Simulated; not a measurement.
For L1₂ (Cu3Au-type) Pt3Co, BLYP (plane waves, PAW) gives:

| Property | Result |
|---|---|
| lattice parameter a | 3.963 Å |
| bulk modulus | 184 GPa |
| enthalpy of formation | -0.065 eV/atom |

### Question
What does r²SCAN+rVV10 (PAW) give for the same quantities?

### Answer

- lattice constant a: 3.855 Å (decreases by 2.7 %)
- bulk modulus: 254 GPa (increases by 38 %)
- formation enthalpy: -0.135 eV/atom (moves by -0.070 eV/atom)

Changes are worked out from the printed values.

Unless a cell is named, each level is at its own relaxed cell (BLYP 15.56, r²SCAN+rVV10 14.33 Å³/atom).

Levels without +SOC leave out spin–orbit coupling, which shifts energies and cells of such heavy elements.

Spin-polarised runs: BLYP (parallel moments), r²SCAN+rVV10 (parallel moments).

Caveats: an element that serves as reference has a cell well above its measured volume (BLYP); the cell is over a tenth larger than the published one: the level's own overestimate first of all, though another phase or state, or a fault of the published cell, is possible (BLYP). The program's density-functional and Hartree–Fock values are scalar-relativistic unless marked +SOC, with PAW data made under PBE.
